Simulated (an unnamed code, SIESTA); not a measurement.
A SIESTA input for a self-consistent single point of Ca3AsP (Pm-3m, 5 atoms in the cell) (DFT, GGA PBEsol, numerical atomic orbitals TZP, PseudoDojo PBEsol standard norm-conserving potentials (rewritten from UPF to PSML)):

```
# files in the folder: Ca.psml P.psml As.psml (PseudoDojo PBEsol standard)
SystemName  Ca3AsP
SystemLabel ca3asp

NumberOfAtoms                5
NumberOfSpecies              3
%block ChemicalSpeciesLabel
  1 20 Ca
  2 15 P
  3 33 As
%endblock ChemicalSpeciesLabel
LatticeConstant              5.424850 Ang
%block LatticeVectors
     1.000000000    0.000000000    0.000000000
     0.000000000    1.000000000    0.000000000
     0.000000000    0.000000000    1.000000000
%endblock LatticeVectors
AtomicCoordinatesFormat      Fractional
%block AtomicCoordinatesAndAtomicSpecies
     0.000000000    0.500000000    0.500000000  1
     0.500000000    0.000000000    0.500000000  1
     0.500000000    0.500000000    0.000000000  1
     0.000000000    0.000000000    0.000000000  2
     0.500000000    0.500000000    0.500000000  3
%endblock AtomicCoordinatesAndAtomicSpecies

XC.functional                GGA
XC.authors                   PBEsol
PAO.BasisSize                TZP
PAO.EnergyShift              0.01 Ry
MeshCutoff                   400 Ry
%block kgrid.MonkhorstPack
    4   0   0  0.0
    0   4   0  0.0
    0   0   4  0.0
%endblock kgrid.MonkhorstPack
OccupationFunction           MP
OccupationMPOrder            0
ElectronicTemperature        0.05 eV

MaxSCFIterations             150
SCF.Mixer.Method             Pulay
SCF.Mixer.Weight             0.25
SCF.Mixer.History            6
SCF.DM.Tolerance             1.0E-05
Diag.ParallelOverK           true
WriteForces                  true
```

### Question
Write the same calculation as an input for the unnamed code.

### Answer
One input that does it (others would too):

Unnamed-code input:
```yaml
crystal:
  lattice:
    - [5.42485000, 0.00000000, 0.00000000]
    - [0.00000000, 5.42485000, 0.00000000]
    - [0.00000000, 0.00000000, 5.42485000]
  atoms:
    - { symbol: Ca, position: [0.00000000, 0.50000000, 0.50000000] }
    - { symbol: Ca, position: [0.50000000, 0.00000000, 0.50000000] }
    - { symbol: Ca, position: [0.50000000, 0.50000000, 0.00000000] }
    - { symbol: P, position: [0.00000000, 0.00000000, 0.00000000] }
    - { symbol: As, position: [0.50000000, 0.50000000, 0.50000000] }
kpoints:
  mp_grid:
    grid: [4, 4, 4]
hamiltonian:
  xc: pbesol
  pseudopotentials:
    paw: { folder: ./paw }
    kind: paw
scf:
  occupations:
    method: gaussian
    width: 0.05
output:
  forces: true
  eigenvalues: true
  stress: true
```

Basis, cutoffs, solver keys and any potentials are the target program's own. This input uses DFT, PBEsol, plane waves, PAW files made with PBE. Both were run: pressure 3.71 GPa in SIESTA and -1.51 in the unnamed code. The unnamed code's pressure is the one without its finite-basis correction.

On SIESTA: the starting cell comes from a database of computed structures (which also holds hypothetical and non-ambient phases and stackings), without a prior relaxation at this level. Values carry the incompleteness of an atom-centred basis. With a pressure of about 4 GPa the cell is away from its equilibrium volume at this level. The run gives no clean gap (levels at the Fermi energy touch, overlap or are partly filled at this smearing), which alone does not show that the compound is a metal.

On the unnamed code: the starting cell comes from a database of computed structures (which also holds hypothetical and non-ambient phases and stackings), without a prior relaxation at this level. A gap is left out here, as mesh or smearing make it unsure.
